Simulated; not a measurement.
System: LiC (Immm, No. 71; cell taken from a computed entry). Method: PBE (plane waves, PAW).

Settings: plane-wave cutoff 500 eV, scalar-relativistic PAW data made under PBE.

Computed at the level's own relaxed cell.

**Question.** Give the computed equilibrium volume per atom.

**Answer.** 
- equilibrium volume per atom: 11.76 Å³/atom

Note: the relaxation could not lower the start's symmetry, so the cell can be a saddle point above a distorted one.

Computed values are for the static lattice.

The program is a code for electronic structure.
